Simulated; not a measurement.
Starting structure for the (0001) surface of wurtzite ZnO, Zn-terminated, OH on every top atom (bottom of the slab: 2 H on 4 bottom sites).

```yaml
crystal:
  lattice:
    - [6.55898, 0.00000, 0.00000]
    - [-3.27949, 5.68024, 0.00000]
    - [0.00000, 0.00000, 31.00000]
  atoms:
    - { symbol: O, position: [0.33333, 0.16667, 0.29584] }
    - { symbol: O, position: [0.83333, 0.16667, 0.29584] }
    - { symbol: O, position: [0.33333, 0.66667, 0.29584] }
    - { symbol: O, position: [0.83333, 0.66667, 0.29584] }
    - { symbol: Zn, position: [0.16667, 0.33333, 0.31649] }
    - { symbol: Zn, position: [0.66667, 0.33333, 0.31649] }
    - { symbol: Zn, position: [0.16667, 0.83333, 0.31649] }
    - { symbol: Zn, position: [0.66667, 0.83333, 0.31649] }
    - { symbol: O, position: [0.16667, 0.33333, 0.38123] }
    - { symbol: O, position: [0.66667, 0.33333, 0.38123] }
    - { symbol: O, position: [0.16667, 0.83333, 0.38123] }
    - { symbol: O, position: [0.66667, 0.83333, 0.38123] }
    - { symbol: Zn, position: [0.33333, 0.16667, 0.40188] }
    - { symbol: Zn, position: [0.83333, 0.16667, 0.40188] }
    - { symbol: Zn, position: [0.33333, 0.66667, 0.40188] }
    - { symbol: Zn, position: [0.83333, 0.66667, 0.40188] }
    - { symbol: O, position: [0.33333, 0.16667, 0.46661] }
    - { symbol: O, position: [0.83333, 0.16667, 0.46661] }
    - { symbol: O, position: [0.33333, 0.66667, 0.46661] }
    - { symbol: O, position: [0.83333, 0.66667, 0.46661] }
    - { symbol: Zn, position: [0.16667, 0.33333, 0.48726] }
    - { symbol: Zn, position: [0.66667, 0.33333, 0.48726] }
    - { symbol: Zn, position: [0.16667, 0.83333, 0.48726] }
    - { symbol: Zn, position: [0.66667, 0.83333, 0.48726] }
    - { symbol: O, position: [0.16667, 0.33333, 0.55199] }
    - { symbol: O, position: [0.66667, 0.33333, 0.55199] }
    - { symbol: O, position: [0.16667, 0.83333, 0.55199] }
    - { symbol: O, position: [0.66667, 0.83333, 0.55199] }
    - { symbol: Zn, position: [0.33333, 0.16667, 0.57264] }
    - { symbol: Zn, position: [0.83333, 0.16667, 0.57264] }
    - { symbol: Zn, position: [0.33333, 0.66667, 0.57264] }
    - { symbol: Zn, position: [0.83333, 0.66667, 0.57264] }
    - { symbol: O, position: [0.33333, 0.16667, 0.63738] }
    - { symbol: O, position: [0.83333, 0.16667, 0.63738] }
    - { symbol: O, position: [0.33333, 0.66667, 0.63738] }
    - { symbol: O, position: [0.83333, 0.66667, 0.63738] }
    - { symbol: Zn, position: [0.16667, 0.33333, 0.65803] }
    - { symbol: Zn, position: [0.66667, 0.33333, 0.65803] }
    - { symbol: Zn, position: [0.16667, 0.83333, 0.65803] }
    - { symbol: Zn, position: [0.66667, 0.83333, 0.65803] }
    - { symbol: H, position: [0.33333, 0.16667, 0.26262] }
    - { symbol: H, position: [0.83333, 0.66667, 0.26262] }
    - { symbol: O, position: [0.16667, 0.33333, 0.71867] }
    - { symbol: H, position: [0.28559, 0.33333, 0.73738] }
    - { symbol: O, position: [0.66667, 0.33333, 0.71867] }
    - { symbol: H, position: [0.78559, 0.33333, 0.73738] }
    - { symbol: O, position: [0.16667, 0.83333, 0.71867] }
    - { symbol: H, position: [0.28559, 0.83333, 0.73738] }
    - { symbol: O, position: [0.66667, 0.83333, 0.71867] }
    - { symbol: H, position: [0.78559, 0.83333, 0.73738] }
```

All values below come from PBE (plane waves to 420 eV, PAW).

Slab: 50 atoms, 14.7 Å thick at the start with caps and adatoms; k 4x4x1, smearing 0.025 eV, dipole-corrected; 8 atoms held, the rest relaxed; no symmetry held; no spin (no spin-polarised run to compare, though such a face may carry moments), no spin-orbit, no U. Held atoms (counted from 1): 9, 10, 11, 12, 13, 14, 15, 16.

Task: Which atoms move most when this structure relaxes, how far, and what energy is gained?

Result: the energy falls by 1.07 eV. It is one candidate, not shown to be the stable structure of the face. Moves over a fifth of the largest (Å, atoms counted from 1):

```csv
atom,Δx,Δy,Δz
H44,-0.30,-0.85,-0.13
H50,-0.30,-0.85,-0.13
O43,-0.19,-0.22,0.09
O49,-0.19,-0.22,0.09
O45,0.10,0.27,0.09
O47,0.10,0.27,0.09
H46,0.20,0.01,-0.13
H48,0.20,0.01,-0.13
```

Path of the relaxation:

| step | E − E_final (eV) |
|---|---|
| 1 | 1.069 |
| 4 | 0.056 |
| 6 | 0.048 |
| 9 | 0.044 |
| 12 | 0.036 |
| 15 | 0.006 |
| 19 | 0.001 |
| 22 | 0.000 |
